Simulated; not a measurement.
## Parameter sweep on a (111) slab of AlN (cut from a parent of space group no. 216; 16 atoms in the cell)

```
CELL_PARAMETERS angstrom
      6.10253     0.00000     0.00000
      3.05126     5.28494     0.00000
      0.00000     0.00000    20.41320
ATOMIC_POSITIONS crystal
  Al 0.69844 0.08828 0.39190
  Al 0.19844 0.58828 0.39190
  Al 0.69844 0.58828 0.39190
  Al 0.19844 0.08828 0.39190
  Al 0.36511 0.75495 0.51544
  Al 0.86511 0.25495 0.51544
  Al 0.36511 0.25495 0.51544
  Al 0.86511 0.75495 0.51544
  N  0.69844 0.08828 0.48456
  N  0.19844 0.58828 0.48456
  N  0.69844 0.58828 0.48456
  N  0.19844 0.08828 0.48456
  N  0.36511 0.75495 0.60810
  N  0.86511 0.25495 0.60810
  N  0.36511 0.25495 0.60810
  N  0.86511 0.75495 0.60810
```

Base run A: PBE, PAW files, self-consistent single point.

Its settings: basis.ecutwfc = 30.9 Ry; kpoints.mp_grid.grid = 4 4 1; hamiltonian.xc = pbe; hamiltonian.pseudopotentials = {kind: paw} (the program's default PAW files, made with PBE and kept for every functional here); scf.occupations.method = cold; scf.occupations.width = 0.0073 Ry; efield.axis = 3; efield.dipole_correction = true.

The starting cell comes from a database of computed structures (which also holds hypothetical and non-ambient phases and stackings), without a prior relaxation at this level. The slab is cut from that crystal, and its faces are unrelaxed. It is polar, with Al on one face and N on the other, and the cut leaves each outermost atom with a single bond, an unfavourable termination. Its lattice was rescaled in the plane by a random factor within 2.5 % of one. Spin polarisation is off, though cut faces can carry moments; the slab shows no gap. In the base run, forces exceed 1 eV/Å.

Total energies depend on the potentials, the functional and any Hubbard or dispersion term, so they are compared only between runs that share all of them.

Run A gave: largest force (eV/Å) 1.134.

Runs:
- B: hamiltonian.xc: pbe → lda [LDA (PW92)]
- C: hamiltonian.xc: pbe → pbesol [PBEsol]
- D: hamiltonian.xc: pbe → rpbe [RPBE]
- E: hamiltonian.xc: pbe → revpbe [revPBE]
- F: hamiltonian.xc: pbe → blyp [BLYP]
- G: basis.ecutwfc: 30.9 Ry → 36.7 Ry; hamiltonian.xc: pbe → r2scan [r2SCAN]

Problem. What does run D change against A?

Solution. The largest force goes from 1.134 to 1.121 eV/Å.

Problem. What does run F change against A?

Solution. The largest force goes from 1.134 to 1.087 eV/Å.

```tsv
run	largest force (eV/Å)
A	1.134
B	1.197
C	1.187
D	1.121
E	1.127
F	1.087
G	1.134
```

Keys are those of the program.
